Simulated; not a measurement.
**LaFePO (space group P4/nmm, No. 129; non-magnetic; a cell from a computed database, its experimental status unchecked)**

```
LaFePO
1.0
    3.88251     0.00000     0.00000
    0.00000     3.88251     0.00000
    0.00000     0.00000     8.37545
La Fe P O
2 2 2 2
Cartesian
  1.94125   0.00000   1.28034
  0.00000   1.94125   7.09511
  0.00000   0.00000   4.18773
  1.94125   1.94125   4.18773
  1.94125   0.00000   5.22962
  0.00000   1.94125   3.14583
  0.00000   0.00000   0.00000
  1.94125   1.94125   0.00000
```

Method: PBEsol/PAW, without spin-orbit coupling. Settings: 12×12×6 k-points, 0.05 eV Fermi–Dirac smearing.

```yaml
volume_per_atom: 15.78 Å³
density: 6.36 g/cm³
band_gap: zero
total_energy: -2979.138 eV/atom (σ→0; compares only within this code and set-up)
```

Stability against distortions was not tested. Seeded moments were not kept for the base. No Hubbard U is applied and the magnetic state is the run's own (LaFePO non-magnetic); small cells can't hold the antiferromagnetic order that many such compounds have, so gaps and moments can be off. All final runs are without spin polarisation.
